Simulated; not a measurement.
PBE against r2SCAN: Sr3SbN, pressure −2 GPa

The reference is Sr₃SbN in the anti-perovskite structure (space group Pm-3m, No. 221; a = 5.207 Å; a cell from a computed database, its experimental status unchecked).

(Cell as relaxed with PBE.)

Levels (PAW, earlier PAW set): PBE (420 eV, no spin-orbit coupling); r2SCAN (500 eV, no SOC).

Each level relaxes its own structure.

```csv
base,PBE,r2SCAN
volume per atom,28.24 Å³,27.90 Å³
lattice parameter a,5.207 Å,5.186 Å
band gap,0.29 eV,0.57 eV
```

Perturbation: a negative pressure, −2 GPa.

```tsv
quantity	PBE	r2SCAN
band gap	0.37 eV	(withheld)
electron mass (degenerate bands, along [100])	0.12, 0.70 mₑ (at Γ)	(withheld)
lattice parameter a	5.292 Å	(withheld)
shift of the gap caused by the change	+0.08 eV	(withheld)
```

Problem. Predict the r2SCAN column.

Solution. 
- band gap, r2SCAN: 0.65 eV
- electron mass (degenerate bands, along [100]), r2SCAN: 0.15, 0.69 mₑ (at Γ)
- lattice parameter a, r2SCAN: 5.263 Å
- shift of the gap caused by the change, r2SCAN: +0.08 eV

PBE's band gap lies 0.28 eV below r2SCAN's; PBE's lattice parameter a lies 0.029 Å above r2SCAN's (0.5 %); the two agree on the shift of the gap caused by the change. Neither level is exact; r2SCAN is the comparison here, not a measurement.

Spin-orbit coupling, missing from the scalar runs, can matter with Sb. Load acts through the strain it causes; cell and atoms are relaxed under it. Masses are band curvatures over ±0.01 Å⁻¹ around the edge. Stability against distortions was not tested. A zero or small gap of Sr3SbN can be the functional's error rather than a property of the material.
